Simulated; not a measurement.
Consider Mg2Ge in the anti-fluorite structure (space group Fm-3m, No. 225; a = 6.2865 Å). Axes: x, y, z lie along the cube axes.

Structures relaxed with Kohn–Sham DFT with the LDA functional, run with PAW and 420 eV plane waves, no spin-orbit coupling.

Base:

Simulated powder pattern, Cu Kα1, λ = 1.54056 Å (kinematic, ideal powder, no thermal factors, no anomalous dispersion; the 10 strongest lines at most, above 2 %, up to 2θ = 90°):

```tsv
2θ (°)	I/Imax (%)	hkl
24.51	90	(111)
28.37	4.5	(200)
40.55	100	(220)
47.96	43	(311)
58.70	16	(400)
64.56	17	(331)
73.78	32	(422)
79.09	13	(333)
87.76	9.9	(440)
```

After one change:

Simulated powder pattern, Cu Kα1, λ = 1.54056 Å (kinematic, ideal powder, no thermal factors, no anomalous dispersion; the 10 strongest lines at most, above 2 %, up to 2θ = 90°):

```tsv
2θ (°)	I/Imax (%)
24.13	100
39.32	39
40.20	73
46.67	33
48.19	15
56.83	13
63.88	13
71.88	24
73.64	11
76.50	7.5
```

**Question.** Which of these changes matches the shifts?
(A) biaxial strain +3.00 %, plane normal [001], relaxed out of plane
(B) biaxial strain −1.00 %, plane normal [001], relaxed out of plane
(C) biaxial strain +2.00 %, plane normal [001], relaxed out of plane
(D) biaxial strain +1.00 %, plane normal [001], relaxed out of plane

**Answer.** A, biaxial strain +3.00 %, plane normal [001], relaxed out of plane. Its volume per atom is 21.71 Å³ against 20.70 Å³, and its space group is I4/mmm (No. 139).

Stability against distortions was not tested. All final runs are without spin polarisation.
